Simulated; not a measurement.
Start from AlAs in the zinc blende structure (space group F-43m, No. 216; a = 5.7281 Å). Axes: x, y, z lie along the cube axes.

Structures relaxed with PBE (PAW; 420 eV plane waves; scalar-relativistic without spin-orbit coupling), earlier PAW set.

Base:

Simulated powder pattern, Cu Kα1, λ = 1.54056 Å (kinematic, ideal powder, no thermal factors, no anomalous dispersion; the 10 strongest lines at most, above 2 %, up to 2θ = 90°):

```csv
2θ (°),I/Imax (%),hkl
26.94,100,(111)
31.20,19,(200)
44.71,60,(220)
52.97,45,(311)
55.53,4.9,(222)
65.08,9.6,(400)
71.77,18,(331)
73.94,6.3,(420)
82.41,20,(422)
88.65,14,(511)
```

The change: compressive biaxial strain of 4.90 % in the plane normal to [001], as in epitaxy on a mismatched substrate; the out-of-plane cell vector and the atoms relax.

Where do the lines fall after the change?


Simulated powder pattern, Cu Kα1, λ = 1.54056 Å (kinematic, ideal powder, no thermal factors, no anomalous dispersion; the 10 strongest lines at most, above 2 %, up to 2θ = 90°):

```json
[
 {"2θ (°)": "27.52", "d (Å)": "3.239", "I/Imax (%)": "100", "hkl": "(111)"},
 {"2θ (°)": "29.85", "d (Å)": "2.991", "I/Imax (%)": "7.5", "hkl": "(020)"},
 {"2θ (°)": "32.86", "d (Å)": "2.724", "I/Imax (%)": "12", "hkl": "(200)"},
 {"2θ (°)": "44.98", "d (Å)": "2.014", "I/Imax (%)": "42", "hkl": "(220)"},
 {"2θ (°)": "47.15", "d (Å)": "1.926", "I/Imax (%)": "18", "hkl": "(202)"},
 {"2θ (°)": "51.57", "d (Å)": "1.771", "I/Imax (%)": "17", "hkl": "(131)"},
 {"2θ (°)": "55.46", "d (Å)": "1.655", "I/Imax (%)": "27", "hkl": "(311)"},
 {"2θ (°)": "72.44", "d (Å)": "1.304", "I/Imax (%)": "12", "hkl": "(331)"},
 {"2θ (°)": "81.40", "d (Å)": "1.181", "I/Imax (%)": "7.2", "hkl": "(242)"},
 {"2θ (°)": "86.13", "d (Å)": "1.128", "I/Imax (%)": "13", "hkl": "(422)"}
]
```

The indices refer to the base's conventional cell; one index is shown for lines that coincide. The space group is now I-4m2 (No. 119).

No phonon test of stability was made.
